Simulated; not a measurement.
The slab is monolayer MoS2, 4x4 cell, one far atom fixed; cell 12.7 x 12.7 Å at 60°; in-plane lattice constant set by hand. Calculation: PBE-D3(BJ) (plane waves to 420 eV, PAW). Sampling: 1x1x1 k points. The slab states were run without spin polarisation. No Hubbard U. Results hold for this cell, coverage and mesh. Barriers come from a climbing-image nudged elastic band between relaxed ends, or a saddle search from its top (force threshold 0.05 eV/Å), without zero-point or thermal terms. The ends were relaxed from one prepared geometry each.

The reaction: Zn adatom hops from its lowest site to the site near above S.

Relaxed start, atoms near the reaction:

```
atom     x (Å)  y (Å)  z (Å)
------  ------  -----  -----
S(30)   11.085  6.395  4.128
S(39)   12.677  3.638  4.128
S(42)   14.268  6.395  4.128
Mo(43)  12.677  5.476  2.575
Zn(a0)  12.677  5.476  6.631
```

### Question
What does the calculation give for this step?

### Answer
No image lies above the higher end; reaction energy +0.12 eV. The way back is downhill all along, so the site near above S is not shown to be a stable site that holds the adatom.
